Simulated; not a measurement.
**Which guests favour which phase of HfO2**

Cells of 16 cation and 32 anion sites of HfO2, atoms and cell relaxed at PBE from the phase named, static lattice at 0 K. Energies are per cation site over the monoclinic cell of the same make-up. Metal guests replace cations. N or F replaces O. Two guests sit on neighbouring sites. A vacancy empties an O site next to the guests. Only one O site was tried for each vacancy or F in each phase, and another site could lie lower and shift these energies. These are ordered model cells; other placings weren't searched. A dash marks a start that left its phase or has no converged run in. A relaxation keeps the symmetry of its start, so cells that end above P1 had no distortion open that lowers it, and may be saddles; none was kicked.

Plane-wave PAW runs of the program, PBE at 420 eV, without spin–orbit coupling or a Hubbard term. No spin polarisation.

```tsv
cell	polar orthorhombic (meV)	antipolar orthorhombic (meV)	tetragonal (meV)
undoped	+80	+70	+160
with one La and one Ta	+54	+48	–
with two Sc and one O vacancy	+89	+87	+132
with two La and one O vacancy	+64	+49	+66
with one Ba and one O vacancy	+37	+3	–
with one La and one F	+65	+52	–
with one Ge	+75	+105	–
with one Ce	+65	+57	+134
```

Undoped, the polar phase lies +80 meV from the monoclinic one. Of these cells it is lowest with one Ba and one O vacancy (+37 meV) and highest with two Sc and one O vacancy (+89 meV).
